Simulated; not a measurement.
## Pressure series in CsPbI3

Base system: CsPbI3 in the cubic perovskite structure (space group Pm-3m, No. 221; a = 6.3905 Å).

Cell and atoms are relaxed at each pressure.

The values are results of plane-wave PAW DFT at the PBE level (unnamed code 420 eV), scalar-relativistic without spin-orbit coupling, not measurements.

```tsv
case	band gap	shortest interatomic distance
base	1.48 eV	3.195 Å
pressure −2 GPa	1.84 eV	3.458 Å
pressure −1 GPa	[?]	3.285 Å
pressure 1.8 GPa	1.16 eV	3.093 Å
pressure 4.2 GPa	[?]	3.004 Å
pressure 18 GPa	zero	2.760 Å
pressure 30 GPa	zero	2.654 Å
pressure 45 GPa	zero	2.566 Å
pressure 60 GPa	zero	2.503 Å
```

Problem. Fill in the withheld entries from the trend.

Solution. 
- pressure −1 GPa, band gap: 1.68 eV
- pressure 4.2 GPa, band gap: 0.80 eV

The mesh was chosen for an insulator and is coarse for the gapless case. With I and Pb present, leaving out spin-orbit coupling can change the band edges. Load acts through the strain it causes; cell and atoms are relaxed under it. Stability against distortions was not tested. No other phases were tried under pressure. All final runs are without spin polarisation. Many cubic perovskites are stable only at high temperature; tilts and polar distortions were not tested. This is not the structure that CsPbI3 has at room temperature and ambient pressure. A zero or small gap of CsPbI3 under pressure 18 GPa, CsPbI3 under pressure 30 GPa, CsPbI3 under pressure 45 GPa and CsPbI3 under pressure 60 GPa can be the functional's error rather than a property of the material.
